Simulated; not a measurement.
Base system: Mo₂N in the anti-anatase structure (space group I4_1/amd, No. 141).

```yaml
crystal:
  lattice:
    - [-2.12753, 2.12753, 3.96277]
    - [2.12753, -2.12753, 3.96277]
    - [2.12753, 2.12753, -3.96277]
  atoms:
    - { symbol: Mo, position: [0.98642, 0.48642, 0.50000] }
    - { symbol: Mo, position: [0.23642, 0.23642, 0.00000] }
    - { symbol: Mo, position: [0.76358, 0.76358, 0.00000] }
    - { symbol: Mo, position: [0.51358, 0.01358, 0.50000] }
    - { symbol: N, position: [0.25000, 0.75000, 0.50000] }
    - { symbol: N, position: [0.50000, 0.50000, 0.00000] }
```

Computed with plane-wave PAW DFT at the r2SCAN level (unnamed code 500 eV), no SOC, earlier PAW set.

Before the change:

- Volume per atom: 11.96 Å³
- c/a ratio: 1.863

Modification: Cl takes the place of N on all its sites, then cell and atoms are relaxed.

Task: How does this affect the volume per atom?

Result: The volume per atom increases by 5.86 Å³, from 11.96 Å³ to 17.82 Å³.

Task: What happens to the c/a ratio?

Result: The c/a ratio decreases by 0.2512 to 1.611.

Stability against distortions was not tested. As relaxed here, Mo2Cl is a hypothetical phase, not in the database extracts checked. No Hubbard U is applied, and correlation can decide whether such a compound is a metal. The final runs are not spin-polarised.
